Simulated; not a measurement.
The structure below was relaxed with DFT with r2SCAN, PAW potentials and a 500 eV plane-wave cutoff, no spin-orbit coupling, earlier PAW set.

```
CELL_PARAMETERS angstrom
      0.00000     3.33722     3.33722
      3.33722     0.00000     3.33722
      3.33722     3.33722     0.00000
ATOMIC_POSITIONS crystal
  Pb 0.25000 0.25000 0.25000
  Cd 0.00000 0.00000 0.00000
```

### Question
Find the space group and the Wyckoff positions.

### Answer
Space group F-43m (No. 216); a = 6.674 Å, b = 6.674 Å, c = 6.674 Å, α = 90.00°, β = 90.00°, γ = 90.00°

```
atom  site  symmetry       x       y       z
----  ----  --------  ------  ------  ------
Pb      4c      -43m  0.2500  0.2500  0.2500
Cd      4a      -43m  0.0000  0.0000  0.0000
```

### Question
Describe the coordination.

### Answer
The crystal has 8 atoms in its conventional cell. Lattice parameters: a = b = c = 6.674 Å, α = β = γ = 90.00°. Pb has 4 Cd at 2.890 Å (tetrahedral). Cd has 4 Pb at 2.890 Å (tetrahedral). (Neighbours: up to the widest gap in distance over summed covalent radii, below 1.35, at either atom.)

Stability against distortions was not tested. The cell was made from CdSe by this change: Se → Pb; the result is a hypothetical phase, not in the database extracts checked.
